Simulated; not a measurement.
# What biaxial strain −2.08 %, plane normal [111], relaxed out of plane does to SrO

Start from SrO in the rock salt structure (space group Fm-3m, No. 225; a = 5.1224 Å). Axes: x, y, z lie along the cube axes.

The change: compressive biaxial strain of 2.08 % in the plane normal to [111], as in epitaxy on a mismatched substrate; the out-of-plane cell vector and the atoms relax.

Computed with PBEsol, no SOC. Settings: 11×11×11 k-points, 0.05 eV Fermi–Dirac smearing.

The volume per atom decreases by 0.46 Å³ to 16.34 Å³ and the space group changes from Fm-3m (No. 225) to R-3m (No. 166). The shortest interatomic distance shrinks by 0.023 Å (2.561 Å → 2.538 Å) and the energy goes up by 8.7 meV/atom. The pressure (mean of the normal stresses, compression positive) goes from zero to 2.72 GPa and the band gap drops by 0.06 eV (3.20 eV → 3.14 eV). The gap character is indirect, Γ → F and the smallest direct gap shrinks by 0.076 eV, from 3.26 eV to 3.19 eV. The valence-band top at Γ (three highest levels, from the VBM) changes from 0.00, 0.00, 0.00 eV to 0.00, 0.00, -0.08 eV and the valley order (the lowest conduction-band minima on the path, energy above the VBM, named in the base's zone) changes from X along ⟨100⟩ 3.20 eV; Γ 3.93 eV to X along [010] 3.14 eV; Γ 4.09 eV. The out-of-plane strain amounts to +1.42 % and the ratio −ε⊥/ε∥ is 0.68. The mean in-plane stress (compression positive) comes out as +4.1 GPa.

Final structure (turned so that z lies along the plane normal):

```
SrO
1.0
    3.54676     0.00000     0.00000
    1.77338     3.07159     0.00000
    1.77338    -1.02386     2.99944
Sr O
1 1
Cartesian
  0.00000   0.00000   0.00000
  1.77338   1.02386   1.49972
```

No phonon test of stability was made. Labels are those of the standard path for the cell's own space group.
